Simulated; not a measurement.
A computed series for CdF2: response to strain

The parent structure is CdF2 in the fluorite structure (space group Fm-3m, No. 225; a = 5.3840 Å).

Strains are applied to the cell and any free atomic positions relax.

Level of theory: Kohn–Sham DFT with the PBEsol functional, run with PAW and 420 eV plane waves, without spin-orbit coupling.

| isotropic strain (%) | band gap (eV) |
|---|---|
| -3 | 3.26 |
| -1.5 | 3.10 |
| -0.5 | 3.00 |
| 0 | 2.94 |
| 0.5 | 2.89 |
| 1 | ? |
| 2 | 2.74 |
| 2.5 | 2.69 |
| 3 | 2.64 |

Problem. Fit E_g = E₀ + Dε (ε in %) to the rows shown and predict the withheld row.

Solution. Least squares on the printed values gives E₀ = 2.95 eV, D = -103 meV per % of strain (largest residual 0.01 eV); this predicts 2.84 eV, and the run gives 2.84 eV, in agreement.

Whether these cells are dynamically stable was not tested.
